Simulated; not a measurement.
The parent structure is HfO2 in the fluorite structure (space group Fm-3m, No. 225).

```xyz
3
Lattice="0.0000 2.5005 2.5005 2.5005 0.0000 2.5005 2.5005 2.5005 0.0000" Properties=species:S:1:pos:R:3 pbc="T T T"
Hf     0.0000     0.0000     0.0000
O      1.2503     1.2503     1.2503
O      3.7508     3.7508     3.7508
```

Cartesian axes are those of the cell as printed.

Level of theory: LDA/PAW, no spin-orbit coupling.

Base values:

| Quantity | Value |
|---|---|
| Electron mass | 1.1 mₑ along k, 0.68 mₑ across (at X) |

It is then changed as follows: biaxial strain +2.00 %, plane normal [001], relaxed out of plane (Cartesian); in-plane vectors clamped, the third vector and the atoms free.

Task: Estimate the effect on the electron mass, out-of-plane strain and energy relative to the base.

Result: The electron mass changes from 1.1 mₑ along k, 0.68 mₑ across (at X) to 1.7 mₑ out of plane, 0.54 mₑ in plane (at Γ); the out-of-plane strain amounts to -0.74 %; the energy goes up by 17 meV/atom.

Spin-orbit coupling, missing from the scalar runs, can matter with Hf. The levels and masses belong to the bands next to the band gap. Effective masses come from finite differences of ±0.01 Å⁻¹. Along k means along the line from Γ to the band edge. No phonon test of stability was made. This is not the structure that HfO2 has at room temperature and ambient pressure.
